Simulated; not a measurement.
# L1₂ (Cu3Au-type) Pt3Co

All values below come from revPBE (plane waves, PAW).

Run with plane-wave cutoff 520 eV, 14×14×14 k mesh, Fermi–Dirac smearing 0.05 eV, spin-polarised with parallel moments, scalar-relativistic PAW data made under PBE.

Cell (relaxed at this level):

```
CELL_PARAMETERS angstrom
      3.90401     0.00000     0.00000
      0.00000     3.90401     0.00000
      0.00000     0.00000     3.90401
ATOMIC_POSITIONS crystal
  Co 0.00000 0.00000 0.00000
  Pt 0.00000 0.50000 0.50000
  Pt 0.50000 0.00000 0.50000
  Pt 0.50000 0.50000 0.00000
```
Starting moments (μB, in the order of the record's atoms Co Pt Pt Pt): 2.0 0.0 0.0 0.0.

```yaml
bulk modulus B0: 213 GPa
band_gap: none
magnetic moment (largest site, within a sphere): 2.07 μB
pressure derivative B′ of the bulk modulus: 5.3
```

Moments are spin moments.

Spin–orbit coupling is not included.

Cost on a shared machine: around 9 core-minutes (rough).
